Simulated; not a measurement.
# AlFe, response to strain

Start from AlFe in the CsCl type structure (space group Pm-3m, No. 221; a = 2.876 Å; ferromagnetic; relaxed with 0.1 eV smearing).

Strains are applied to the cell and any free atomic positions relax.

All numbers come from DFT with PBE, PAW potentials and a 420 eV plane-wave cutoff, no SOC.

Notes on the quantities. energy relative to the base: free energy F.

| isotropic strain (%) | energy relative to the base (meV/atom) |
|---|---|
| -1.69 | 17.5 |
| -0.42 | ? |
| 0 | 0.0 |
| 0.9 | 4.6 |
| 3.45 | 61.9 |

Fit ΔE = Aε² + Bε³ (ε in %) to the rows shown and predict the withheld row.

Least squares on the printed values gives A = 5.82 and B = -0.18 meV/atom (largest residual 0.0 meV/atom); this predicts 1.0 meV/atom, and the run gives 1.0 meV/atom, in agreement.

Other magnetic orders, which the real material may have, were not ruled out. Whether these cells are dynamically stable was not tested.
